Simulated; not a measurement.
The reference is SnO2 (space group P4_2/nmc, No. 137; a = 3.5578 Å, c = 5.4027 Å; a hypothetical phase, not in the database extracts checked). Axes: x, y, z lie along a, b, c of the conventional cell.

Modification: tensile biaxial strain of 3.20 % in the plane normal to [001], as in epitaxy on a mismatched substrate; the out-of-plane cell vector and the atoms relax.

Levels (PAW): PBEsol (420 eV, without spin-orbit coupling); r2SCAN (500 eV, no spin-orbit coupling); HSE06 (420 eV, without spin-orbit coupling).

One geometry, relaxed with PBEsol, under each level:

| level | band gap | lowest conduction level above the VBM at special points | pressure |
|---|---|---|---|
| PBEsol | 0.53 eV | Γ 0.53 eV; Z 2.93 eV; X 4.11 eV; R 4.41 eV | -9.07 GPa |
| r2SCAN | 1.07 eV | Γ 1.07 eV; Z 3.51 eV; X 4.77 eV; R 5.06 eV | -11.18 GPa |
| HSE06 | 1.91 eV | Γ 1.91 eV; Z 4.47 eV; X 5.83 eV | – |

Single points use the geometry relaxed with PBEsol. Their cutoffs differ, which shifts pressures a little. HSE06 gaps are upper bounds (no full band path). No phonon test of stability was made. No dispersion term is included in the PBEsol runs.
